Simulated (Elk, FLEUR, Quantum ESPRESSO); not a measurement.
## One structure in several programs: SmSiRu (P4/nmm, 6 atoms in the cell)

Self-consistent single point.

```yaml
crystal:
  lattice:
    - [4.22108, 0.00000, 0.00000]
    - [0.00000, 4.22108, 0.00000]
    - [0.00000, 0.00000, 6.74016]
  atoms:
    - { symbol: Sm, position: [0.50000, 0.00000, 0.68148], spin: 5.0 }
    - { symbol: Sm, position: [0.00000, 0.50000, 0.31852], spin: 5.0 }
    - { symbol: Si, position: [0.50000, 0.00000, 0.17887] }
    - { symbol: Si, position: [0.00000, 0.50000, 0.82113] }
    - { symbol: Ru, position: [0.00000, 0.00000, 0.00000] }
    - { symbol: Ru, position: [0.50000, 0.50000, 0.00000] }
```
(The spins are starting values, not results.)

All programs got the same cell, k-point mesh and kind of occupations, and the same starting moments (in FLEUR's words: jspins = 2; fermiSmearingEnergy = 0.00367493 Htr; mesh (inpgen div1-3) = 5 5 3); potentials, basis and cutoffs are each program's usual ones.

```csv
code,model,largest force (eV/Å),size of the net moment (μB/atom),cutoff
FLEUR,"PBEsol, all-electron FLAPW (FLEUR), scalar-relativistic valence",0.393,1.99,Kmax 3.9 1/bohr
Quantum ESPRESSO,"PBEsol, SSSP 1.1.2 efficiency (PBE) pseudopotentials",0.415,1.95,60 Ry
Elk,"PBEsol, all-electron FP-LAPW, Elk's shipped species files, default APW+lo basis",–,2.00,default
```

A dash marks a value that a program does not give, or that is left out as unsure.

The spread over the programs that give each value: largest force within 0.022 eV/Å; size of the net moment within 0.05 μB/atom.

The starting cell comes from a database of computed structures (which also holds hypothetical and non-ambient phases and stackings), without a prior relaxation at this level. On FLEUR's run: Spin-orbit coupling is off. The magnetic order is the one reached from the typed start; others were not searched systematically. With U or open f shells several self-consistent states can exist. The f electrons are in the valence without U or exact exchange, which can misplace them near the Fermi level. Spin-orbit terms, which matter for f shells, are left out. Values depend on the basis (sphere radii, cutoffs, local orbitals), which need not be converged.

**Question.** Why do the programs differ, and what cannot be compared?

**Answer.** Differences of this kind can come from the potentials, where these differ, and from what each basis and cutoff leave unconverged. The valence holds different numbers of electrons (FLEUR 68, Quantum ESPRESSO 72). The zero of total energies and Fermi levels follows the potentials and each program's conventions, so they are not compared here. FLEUR and Elk treat all electrons, but the usual bases taken here (sphere radii, linearisation, local orbitals, empty states) were not tested for convergence, so the values are no reference for the others. Site moments depend on each program's spheres or projections; the total moment of the cell does not.

Left out of this page: unnamed code (with a known weakness of the program).
